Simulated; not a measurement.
Base system: CsPbCl$_{3}$ in the cubic perovskite structure (space group Pm-3m, No. 221; a = 5.619 Å). Axes: x, y, z lie along the cube axes.

Method: PBEsol (PAW, spin-orbit coupling left out).

Before the change:

The pressure is 0.00 GPa and the valley order is R along ⟨111⟩ 1.83 eV; Γ 3.24 eV.

Now apply this change: biaxial strain −0.50 %, plane normal [111], relaxed out of plane (Cartesian); in-plane vectors clamped, the third vector and the atoms free.

**Question.** What happens to the pressure?

**Answer.** The pressure (mean of the normal stresses, compression positive) goes from zero to 0.08 GPa.

**Question.** What does the calculation give for the valley order after the change?

**Answer.** The valley order (the lowest conduction-band minima on the path, energy above the VBM, named in the base's zone) changes from R along ⟨111⟩ 1.83 eV; Γ 3.24 eV to R along [111] 1.80 eV; M along [110] 2.40 eV; Γ 3.23 eV. The M entry is not a valley made by the strain: the band paths of the cubic and the strained cell run along different lines, and a point can be a minimum along one path without being one in all directions. The real changes are the small shifts at R and Γ.

**Question.** What happens to the out-of-plane strain?

**Answer.** The out-of-plane strain comes out as +0.70 %.

With Pb present, leaving out spin-orbit coupling can change the band edges. The levels and masses belong to the bands next to the band gap. No phonon test of stability was made. Many cubic perovskites are stable only at high temperature; tilts and polar distortions were not tested. This is not the structure that CsPbCl3 has at room temperature and ambient pressure.
